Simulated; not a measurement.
Start of a relaxation of fcc Pt (1 1 1) on zinc-blende BAs (0 0 1) (film strained to the substrate, started from cuts of the bulks and a machine-learned relaxation), prepared with a machine-learned potential:

```xyz
53
Lattice="4.8095 0.0000 -0.0272 2.4047 7.2142 -0.0127 0.4678 0.2032 22.1685" Properties=species:S:1:pos:R:3 pbc="T T T"
As     3.3234     1.2446     1.8780
As     5.7861     3.6893     1.8815
As     3.3543     6.0786     1.8871
As     3.4083     1.2657     6.7585
As     5.8124     3.6615     6.7482
As     3.4063     6.0658     6.7610
As     0.9659     1.2584     4.3143
As     3.3911     3.6690     4.3014
As     5.7841     6.0735     4.3126
As     3.4704     1.2538    11.6206
As     5.8235     3.6927    11.6329
As     3.4361     6.0969    11.6443
As     1.0349     1.2579     9.2277
As     3.4217     3.6733     9.2225
As     5.8346     6.0695     9.1852
B      6.9476     7.2540     3.0582
B      2.1658     2.4641     3.1179
B      4.5896     4.9052     3.0785
B      4.2754     7.5305     0.5107
B      4.5381     2.4847     0.7544
B      2.3687     4.6582     0.5448
B      7.0328     7.2832     7.9604
B      2.2210     2.4683     7.9962
B      4.6157     4.8607     7.9779
B      4.5864     7.2860     5.5328
B      4.5981     2.4689     5.5244
B      2.1978     4.8602     5.5429
B      7.2893     7.6065    12.9964
B      2.2834     2.4786    12.7915
B      4.4305     4.7331    13.0005
B      4.6618     7.2484    10.4301
B      4.6566     2.4762    10.4033
B      2.2124     4.8982    10.4601
Pt     3.4033     3.3886    14.2951
Pt     5.8358     4.7946    14.4935
Pt     3.4091     6.1853    14.3247
Pt     3.3829     0.4468    14.4315
Pt     5.8075     1.8312    14.2648
Pt     5.0890     0.4912    16.7066
Pt     2.6723     1.9579    16.6761
Pt     5.1090     3.3518    16.7227
Pt     2.7403     4.8023    16.7589
Pt     5.0962     6.2653    16.7265
Pt     4.3958     4.8210    19.0084
Pt     6.8090     6.2630    18.9517
Pt     1.9852     0.5085    18.9582
Pt     4.3975     1.9627    18.9847
Pt     2.0066     3.3492    19.0444
Pt     6.1814     1.9186    21.3815
Pt     3.7768     3.4641    21.4263
Pt     6.1513     4.8586    21.2683
Pt     3.7712     6.2995    21.3683
Pt     3.7994     0.5131    21.2418
```

The numbers are results of PBE (plane waves to 420 eV, PAW), not measurements. No spin–orbit coupling; the runs are not spin-polarised. Its k-point mesh 6×4×1, Fermi–Dirac width 0.05 eV.

Held fixed: cell quantities a, b, gamma; free forces relaxed under 0.04 eV/Å.

Q: What does it relax into, and how much energy is released?

A: The energy falls by 0.387 eV, and the end has space group P1.

```xyz
53
Lattice="4.8094 0.0000 -0.0426 2.4045 7.2141 -0.0531 0.3966 0.1027 22.1419" Properties=species:S:1:pos:R:3 pbc="T T T"
As     3.2893     1.2665     1.9510
As     5.7382     3.6623     1.9262
As     3.3126     6.0735     1.8690
As     3.3554     1.2922     6.7413
As     5.7600     3.6789     6.7096
As     3.3553     6.0933     6.7202
As     0.9185     1.2586     4.3492
As     3.3444     3.6905     4.3177
As     5.7379     6.0833     4.3071
As     3.4217     1.3081    11.5317
As     5.7817     3.7038    11.4933
As     3.3978     6.1159    11.5718
As     0.9828     1.2796     9.1762
As     3.3662     3.7115     9.1438
As     5.7819     6.1041     9.0907
B      6.8972     7.2542     3.0626
B      2.1234     2.4693     3.1792
B      4.5553     4.9013     3.0944
B      4.3017     7.5048     0.5970
B      4.5118     2.4624     0.8096
B      2.2946     4.6249     0.6229
B      6.9765     7.3027     7.8809
B      2.1637     2.4909     7.9566
B      4.5646     4.8943     7.9129
B      4.5431     7.2923     5.5063
B      4.5471     2.4804     5.5156
B      2.1459     4.8840     5.5382
B      7.2182     7.5584    12.7890
B      2.1997     2.5139    12.6631
B      4.4164     4.6779    12.8309
B      4.6223     7.2856    10.3248
B      4.5874     2.5003    10.2928
B      2.1552     4.9328    10.3566
Pt     3.4500     3.2723    14.1619
Pt     5.8572     4.6734    14.3471
Pt     3.4378     6.1114    14.2920
Pt     3.4436     0.3106    14.4287
Pt     5.8520     1.7067    14.1609
Pt     5.1321     0.3334    16.6739
Pt     2.7081     1.8104    16.6547
Pt     5.1145     3.1891    16.6121
Pt     2.7140     4.6411    16.6558
Pt     5.1102     6.0829    16.6501
Pt     4.3922     4.6526    18.9416
Pt     6.8053     6.0927    18.8913
Pt     1.9745     0.3446    18.9613
Pt     4.3990     1.8225    18.9667
Pt     1.9924     3.2009    18.9981
Pt     6.0642     1.7425    21.4187
Pt     3.6561     3.3086    21.4459
Pt     6.0575     4.7096    21.2088
Pt     3.6702     6.1465    21.2894
Pt     3.6651     0.3449    21.2062
```
